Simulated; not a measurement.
RuIn3 (P4₂/mnm, No. 136, 16 atoms in the cell; start mp-672326) was calculated with PBEsol (plane waves, PAW).

Numerical settings: plane-wave cutoff 520 eV, 6×6×6 k mesh, Fermi–Dirac smearing 0.01 eV, no spin polarisation, scalar-relativistic PAW data made under PBE.

Cell (relaxed with PBEsol):

```cif
data_In12Ru4
_chemical_formula_sum 'In12 Ru4'
_space_group_name_H-M_alt 'P 1'
_space_group_IT_number 1
_cell_length_a 6.98276
_cell_length_b 6.98276
_cell_length_c 7.23400
_cell_angle_alpha 90.000
_cell_angle_beta 90.000
_cell_angle_gamma 90.000
loop_
_space_group_symop_operation_xyz
  'x, y, z'
loop_
_atom_site_label
_atom_site_type_symbol
_atom_site_fract_x
_atom_site_fract_y
_atom_site_fract_z
_atom_site_occupancy
In1 In 0.50000 0.50000 0.25001 1
In2 In 0.50000 0.50000 0.74999 1
In3 In 0.00000 0.00000 0.75001 1
In4 In 0.00000 0.00000 0.24999 1
In5 In 0.84374 0.65626 0.98738 1
In6 In 0.65626 0.15626 0.01262 1
In7 In 0.15626 0.34374 0.98738 1
In8 In 0.34374 0.84374 0.01262 1
In9 In 0.65626 0.15626 0.48738 1
In10 In 0.84374 0.65626 0.51262 1
In11 In 0.34374 0.84374 0.48738 1
In12 In 0.15626 0.34374 0.51262 1
Ru1 Ru 0.34611 0.15389 0.25000 1
Ru2 Ru 0.15389 0.65389 0.75000 1
Ru3 Ru 0.65389 0.84611 0.25000 1
Ru4 Ru 0.84611 0.34611 0.75000 1
```

Question: Estimate the band gap, smallest direct gap on the k points sampled and direct gap at Γ that the calculation returns.

Answer: 
* **band gap**: 0.18 eV
* **smallest direct gap on the k points sampled**: 0.60 eV
* **direct gap at Γ**: 1.00 eV

Spin–orbit coupling is not included.

Computed values are for the static lattice.

A start named mp-… is a Materials Project structure, which need not be a measured phase.
